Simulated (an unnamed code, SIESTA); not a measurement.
A SIESTA input for a self-consistent single point of Pt₃Ti (P1, 4 atoms in the cell) (DFT, GGA PBE, numerical atomic orbitals DZP, PseudoDojo PBE standard norm-conserving potentials (rewritten from UPF to PSML)):

```
# files in the folder: Ti.psml Pt.psml (PseudoDojo PBE standard)
SystemName  Pt3Ti
SystemLabel siesta

NumberOfAtoms                4
NumberOfSpecies              2
%block ChemicalSpeciesLabel
  1 22 Ti
  2 78 Pt
%endblock ChemicalSpeciesLabel
LatticeConstant              1.0 Bohr
%block LatticeVectors
     7.407726409    0.000000000    0.000000000
     0.000000000    7.407726409    0.000000000
     0.000000000    0.000000000    7.407726409
%endblock LatticeVectors
AtomicCoordinatesFormat      Bohr
%block AtomicCoordinatesAndAtomicSpecies
    -0.046653861    0.101804384    0.094841121  1
     0.075714372    3.618689166    3.644875479  2
     3.617637269    0.075899565    3.650668321  2
     3.761028629    3.611333294    0.017341488  2
%endblock AtomicCoordinatesAndAtomicSpecies

XC.functional                GGA
XC.authors                   PBE
PAO.BasisSize                DZP
PAO.EnergyShift              0.005 Ry
MeshCutoff                   350 Ry
%block kgrid.MonkhorstPack
    5   0   0  0.0
    0   5   0  0.0
    0   0   5  0.0
%endblock kgrid.MonkhorstPack
OccupationFunction           MP
OccupationMPOrder            0
ElectronicTemperature        100.0 meV

MaxSCFIterations             150
SCF.Mixer.Method             Pulay
SCF.Mixer.Weight             0.1
SCF.Mixer.History            6
SCF.DM.Tolerance             1.0E-04
Diag.ParallelOverK           true
WriteForces                  true
Charge.Mulliken              end
```

Problem. Translate this input to the unnamed code.

Solution. One input that does it (others would too):

Unnamed-code input:
```yaml
crystal:
  lattice:
    - [3.920000, 0.000000, 0.000000]
    - [0.000000, 3.920000, 0.000000]
    - [0.000000, 0.000000, 3.920000]
  atoms:
    - { symbol: Ti, position: [-0.006298, 0.013743, 0.012803] }
    - { symbol: Pt, position: [0.010221, 0.488502, 0.492037] }
    - { symbol: Pt, position: [0.488360, 0.010246, 0.492819] }
    - { symbol: Pt, position: [0.507717, 0.487509, 0.002341] }
kpoints:
  mp_grid:
    grid: [5, 5, 5]
hamiltonian:
  xc: pbe
  pseudopotentials:
    paw: { folder: ./paw }
    kind: paw
scf:
  occupations:
    method: gaussian
    width: 0.0073 Ry
output:
  forces: true
  eigenvalues: true
  stress: true
```

Basis settings and potentials, where a program has them, do not carry over. This input uses DFT, PBE, plane waves, PAW files. The width in Ry is rounded to four decimals.

The starting cell has typed, rounded lattice constants, without a prior relaxation at this level. Its atoms were displaced at random from the sites of space group no. 221.
